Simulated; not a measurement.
Take Sn in the diamond structure (space group Fd-3m, No. 227; a = 6.541 Å; relaxed with 0.1 eV smearing) as the base. Axes: x, y, z lie along the cube axes.

Level of theory: PBEsol, scalar-relativistic without spin-orbit coupling.

Base values:

Band gap: zero

Modification: uniaxial stress, 8 GPa compression along x, with the cell and atoms free to relax against it.

### Question
Predict the new strain response, energy relative to the base and band gap.

### Answer
The strain response (xx, yy, zz) amounts to (−54.81, +28.21, +28.21) %; the energy, taken as the electronic free energy at 0.1 eV smearing, goes up by 1.8 meV/atom (extrapolated to zero smearing, the rise is several times larger); the band gap stays zero.

Stability under load was not tested beyond the relaxation. Under uniaxial stress, 8 GPa compression along x the cell changed shape so far that it is another structure, the metallic β-tin type (I4_1/amd) with six near neighbours instead of four.
